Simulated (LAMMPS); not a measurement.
Consider a slab of CdTe (zinc blende) cut on the (110) plane, one half shifted rigidly along [001] and [1-10] of the cubic cell, atoms relaxed along the normal alone (0 K).

Level of theory: classical force field (static), pair style sw, file CdTe.sw; code LAMMPS.

| shift along [001], in periods of 6.506 Å | γ (mJ/m²) |
|---|---|
| 0.000 | 0.000 |
| 0.08333 | 174 |
| 0.1667 | 584 |
| 0.2500 | 839 |
| 0.3333 | 945 |
| 0.4167 | 982 |
| 0.5000 | 989 |
| 0.5833 | 982 |
| 0.6667 | 945 |
| 0.7500 | 839 |
| 0.8333 | 584 |
| 0.9167 | 174 |
| 1.000 | 0.000 |

The data show:
- largest energy on the line along [001]: 989 mJ/m²
